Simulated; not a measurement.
Base system: NaWO3 in the cubic perovskite structure (space group Pm-3m, No. 221; a = 3.875 Å). Axes: x, y, z lie along the cube axes.

Method: DFT with PBEsol, PAW potentials and a 420 eV plane-wave cutoff, spin-orbit coupling left out.

Before the change:

| Quantity | Value |
|---|---|
| Shortest interatomic distance | 3.661 bohr |
| Pressure | 0.0 GPa |

The change: a pure shear with ε_yz = ε_zy = 0.0090; the atoms relax in the strained cell.

### Question
What happens to the energy relative to the base?

### Answer
The energy goes up by 0.8 meV/atom.

### Question
What happens to the shortest interatomic distance?

### Answer
The shortest interatomic distance is still 3.661 bohr.

### Question
What happens to the pressure?

### Answer
The pressure (mean of the normal stresses, compression positive) stays 0.0 GPa.

Without a gap, meshes like the base's 12×12×12 leave anisotropic stresses uncertain by several tenths of a GPa, and small strain energies with them. Stability against distortions was not tested. No Hubbard U is applied, and correlation can decide whether such a compound is a metal. All final runs are without spin polarisation. An odd electron count without spin: NaWO3. Many cubic perovskites are stable only at high temperature; tilts and polar distortions were not tested.
